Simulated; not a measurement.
Band offset of GaAs/ZnSe (110) on GaAs by the potential line-up, from a (110) superlattice of 7 layers of GaAs and 7 of ZnSe (both in the zinc blende type), in-plane lattice that of GaAs; the cell holds Ga7As7Zn7Se7; the substrate's cell, relaxed on its own mesh, departs from cubic by 0.1 %. Offsets are the edge of ZnSe less that of GaAs.

Methods: PBE (plane waves to 420 eV, PAW); r2SCAN (plane waves to 500 eV, PAW); HSE06 (plane waves to 420 eV, PAW). Geometries and values that name no level are of the first. Scalar-relativistic, without spin–orbit coupling; PBE gaps are too small against experiment. Its k-point mesh 8×6×1, Fermi–Dirac width 0.01 eV. HSE06 ran on meshes of its own (5×4×5); its edges and gaps are taken over the mesh and over extra points off it, mostly where PBE has its edges.

| quantity (eV) | GaAs | ZnSe |
|---|---|---|
| valence edge over the bulk's mean potential (HSE06) | 1.198 | 0.721 |
| conduction edge over the same (HSE06) | 2.193 | 2.955 |

In the superlattice the mean electrostatic potential energy in ZnSe lies -0.507 eV against that in GaAs (PBE).

Work out the offsets and the type of alignment.

Valence: 0.721 − (1.198) + (-0.507) = -0.98 eV. Conduction: 2.955 − (2.193) + (-0.507) = +0.26 eV. The junction is type I (straddling).
